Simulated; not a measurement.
A structure of Sb2Te3 on Sb2Te3 (facing atoms over hollows or bridges) off equilibrium:

```yaml
crystal:
  lattice:
    - [4.24141, 0.00000, 0.00000]
    - [-2.12071, 3.67317, 0.00000]
    - [0.00000, 0.00000, 36.10000]
  atoms:
    - { symbol: Te, position: [0.33333, 0.66667, 0.24931] }
    - { symbol: Sb, position: [0.66667, 0.33333, 0.29640] }
    - { symbol: Te, position: [0.00000, 0.00000, 0.35180] }
    - { symbol: Sb, position: [0.33333, 0.66667, 0.40720] }
    - { symbol: Te, position: [0.66667, 0.33333, 0.45429] }
    - { symbol: Te, position: [0.83333, 0.83333, 0.54571] }
    - { symbol: Sb, position: [0.16667, 0.50000, 0.59280] }
    - { symbol: Te, position: [0.50000, 0.16667, 0.64820] }
    - { symbol: Sb, position: [0.83333, 0.83333, 0.70360] }
    - { symbol: Te, position: [0.16667, 0.50000, 0.75069] }
```

These are PBE+D3(BJ) (plane waves to 420 eV, PAW) values and carry that method's errors. No spin–orbit coupling. Its k-point mesh 9×9×1, Fermi–Dirac width 0.01 eV. A dipole correction is on.

Problem. What forces act on the atoms (eV/Å, in the order given)?

Solution. 
```json
[
 {"atom": "Te1", "Fx": "-0.003", "Fy": "-0.014", "Fz": "-0.092"},
 {"atom": "Sb2", "Fx": "0.003", "Fy": "0.015", "Fz": "0.163"},
 {"atom": "Te3", "Fx": "-0.006", "Fy": "-0.023", "Fz": "0.014"},
 {"atom": "Sb4", "Fx": "0.014", "Fy": "0.024", "Fz": "-0.197"},
 {"atom": "Te5", "Fx": "-0.008", "Fy": "-0.060", "Fz": "0.237"},
 {"atom": "Te6", "Fx": "0.008", "Fy": "0.060", "Fz": "-0.237"},
 {"atom": "Sb7", "Fx": "-0.014", "Fy": "-0.024", "Fz": "0.198"},
 {"atom": "Te8", "Fx": "0.006", "Fy": "0.023", "Fz": "-0.015"},
 {"atom": "Sb9", "Fx": "-0.003", "Fy": "-0.015", "Fz": "-0.163"},
 {"atom": "Te10", "Fx": "0.003", "Fy": "0.014", "Fz": "0.091"}
]
```
